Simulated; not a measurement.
Functionals compared on H on the 1x1 (10-10) surface of wurtzite AlN (cut with top plane Al + N), one in a 2x1 cell, started at the site 'top Al #2', in the program (plane waves, PAW). The structure was relaxed with PBE; the other rows are single points on it, each with its references at the same level. Cutoff 420 eV (500 eV for r2SCAN). The points keep PBE's geometry, so the relaxation of a polaron and the settling of charge on one site are left out.

Host crystal: wurtzite AlN, with a band gap (PBE, scalar-relativistic without spin-orbit coupling).

Set-up: 33 atoms, 8.9 Å thick at the start under the adsorbate (thin: gaps and levels are the slab's own); mesh 3x4x1; 0.01 eV smearing; dipole correction on; 16 atoms held, the rest relaxed; symmetry of the start imposed; spin-polarised, ending with about 1.0 μB a cell, a value that depends on the mesh; orders that need a larger cell were not tried, no spin-orbit, no U, no dispersion correction. The slab shows no gap over 0.04 eV on its mesh. It is one chosen start, not shown to be the lowest state of the adsorbate. These notes are the PBE run's. RPBE: The program's check for a lower electronic state was not made. r2SCAN: The program's check for a lower electronic state was not made. Adsorption energies are against ½ H2(g). A negative adsorption energy means that the adsorbate is more stable on the surface than in its reference.

| functional | adsorption energy (eV) |
|---|---|
| PBE | 1.63 |
| RPBE | ___ |
| r2SCAN | 1.71 |

Q: Complete the blanks.

A: 
- RPBE, adsorption energy (eV): 1.66

The program is a quantum-chemistry and plane-wave code.
